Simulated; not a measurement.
Bond-angle distributions (per cent of the angles at each element, bins of 10°) of a relaxed model of amorphous Ga24O39Y2 at 5.01 g/cm³. Method: PBE, scalar-relativistic without spin-orbit coupling (plane waves to 420 eV, PAW).

The cell was made by melting and quenching with the CHGNet potential and then relaxed with DFT. O atoms were pushed apart under 1.9 Å during the dynamics, to hinder bonds among them. The hot cell started wider than the set density and was brought back towards it in steps. It is the lowest in DFT energy of 2 quenches. It is a model cell: composition and starting density were chosen by hand, and all elements were melted together. No dispersion term was used. Its density started from a set value of 5.01 and ended at 5.01 g/cm³. The quench (nominally 220 K/ps over its main leg) was far faster than any real one, so the model tends to hold more defects than a real film. A cell of this size samples the disorder only roughly. The volume was held where the preparation left it and the shape relaxed, at a PBE pressure of 0.6 GPa. Stress components on the final sampling reach 0.6 GPa.

Cut-offs for bonds: Ga-Ga 2.68 Å, Ga-O 2.56 Å, Ga-Y 3.21 Å, O-O 1.58 Å, O-Y 2.82 Å, Y-Y 3.74 Å. Two cations that share two anions don't count as bonded, nor two that share one unless they lie closer than Ga-Ga 2.61 Å, Ga-Y 3.12 Å, Y-Y 3.64 Å.

```json
[
 {"angle (°)": "50-60", "at Ga": "0", "at O": "0", "at Y": "0"},
 {"angle (°)": "60-70", "at Ga": "0", "at O": "0", "at Y": "21"},
 {"angle (°)": "70-80", "at Ga": "6", "at O": "0", "at Y": "14"},
 {"angle (°)": "80-90", "at Ga": "19", "at O": "4", "at Y": "14"},
 {"angle (°)": "90-100", "at Ga": "22", "at O": "21", "at Y": "9"},
 {"angle (°)": "100-110", "at Ga": "17", "at O": "16", "at Y": "7"},
 {"angle (°)": "110-120", "at Ga": "15", "at O": "17", "at Y": "9"},
 {"angle (°)": "120-130", "at Ga": "8", "at O": "26", "at Y": "7"},
 {"angle (°)": "130-140", "at Ga": "4", "at O": "12", "at Y": "2"},
 {"angle (°)": "140-150", "at Ga": "3", "at O": "3", "at Y": "5"},
 {"angle (°)": "150-160", "at Ga": "2", "at O": "1", "at Y": "7"},
 {"angle (°)": "160-170", "at Ga": "4", "at O": "0", "at Y": "5"},
 {"angle (°)": "170-180", "at Ga": "2", "at O": "0", "at Y": "0"}
]
```

They go with these counts of neighbours within the cut-offs, cation contacts included: Ga mean 4.5, most often 4; O mean 3.2, most often 3; Y mean 7.0 (only two atoms, one with 6 and one with 8, so the angles at Y are a small sample).
